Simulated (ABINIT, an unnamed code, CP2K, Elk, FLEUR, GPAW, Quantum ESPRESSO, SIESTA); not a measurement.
Code comparison for MoP (P-6m2, 2 atoms in the cell)

Self-consistent single point, at a second geometry (lattice scaled by 0.98). First geometry:

```
CELL_PARAMETERS angstrom
      3.23476     0.00000     0.00000
     -1.61738     2.80138     0.00000
      0.00000     0.00000     3.18228
ATOMIC_POSITIONS crystal
  Mo 0.00000 0.00000 0.00000
  P  0.33333 0.66667 0.50000
```

Shared settings, as the unnamed code writes them: kpoints.mp_grid.grid = 8 8 7; scf.occupations.method = fermi_dirac; scf.occupations.width = 0.0073 Ry. Potentials and cutoffs stand in the table.

```json
[
 {"code": "unnamed code", "model": "PBE, default PAW files", "ΔF from the first geometry (meV/atom)": "50.2", "pressure (GPa)": "17.87", "cutoff": "default"},
 {"code": "ABINIT", "model": "PBE, PAW (JTH v2.0 PBE PAW)", "ΔF from the first geometry (meV/atom)": "52.6", "pressure (GPa)": "18.26", "cutoff": "21 Ha"},
 {"code": "Elk", "model": "PBE, all-electron FP-LAPW, Elk's shipped species files, APW+lo basis with extra local orbitals", "ΔF from the first geometry (meV/atom)": "55.6", "pressure (GPa)": "–", "cutoff": "rgkmax 8"},
 {"code": "GPAW", "model": "PBE, GPAW PAW datasets PBE (gpaw-data 1.0.1)", "ΔF from the first geometry (meV/atom)": "52.8", "pressure (GPa)": "18.34", "cutoff": "600 eV"},
 {"code": "FLEUR", "model": "PBE, all-electron FLAPW (FLEUR), scalar-relativistic valence", "ΔF from the first geometry (meV/atom)": "52.1", "pressure (GPa)": "–", "cutoff": "Kmax 3.8 1/bohr"},
 {"code": "SIESTA", "model": "GGA PBE, numerical atomic orbitals DZP, PseudoDojo PBE standard norm-conserving potentials (rewritten from UPF to PSML)", "ΔF from the first geometry (meV/atom)": "51.7", "pressure (GPa)": "18.49", "cutoff": "grid 350 Ry"},
 {"code": "Quantum ESPRESSO", "model": "PBE, GBRV 1.5 ultrasoft (PBE) pseudopotentials", "ΔF from the first geometry (meV/atom)": "49.1", "pressure (GPa)": "17.54", "cutoff": "40 Ry"},
 {"code": "CP2K", "model": "PBE, GPW, DZVP-MOLOPT-SR-GTH basis, GTH-PBE potentials (GTH_POTENTIALS)", "ΔF from the first geometry (meV/atom)": "51.4", "pressure (GPa)": "18.20", "cutoff": "grid 500 Ry"}
]
```

A dash marks a value that a program does not give, or that is left out as unsure.

On the unnamed code's run: spin polarisation is off; with an odd number of electrons in the cell that forces a metal, and a magnetic state may lie lower.

The spread over the programs that give each value: ΔF from the first geometry within 6.5 meV/atom; pressure within 0.95 GPa.

SIESTA and CP2K use small atom-centred bases, whose incompleteness enters pressures, forces and empty levels differently from a plane-wave cutoff. Elk and FLEUR treat all electrons, but the usual bases taken here (sphere radii, linearisation, local orbitals, empty states) were not tested for convergence, so the values are no reference for the others. The unnamed code's pressure is given at a fixed set of plane waves, as the other plane-wave codes print theirs; with its correction for the finite basis it is 17.92 GPa.

The starting cell comes from a database of computed structures (which also holds hypothetical and non-ambient phases and stackings), without a prior relaxation at this level. For this run, on top of that: lattice scaled by 0.98.

Keys are those of the unnamed code.
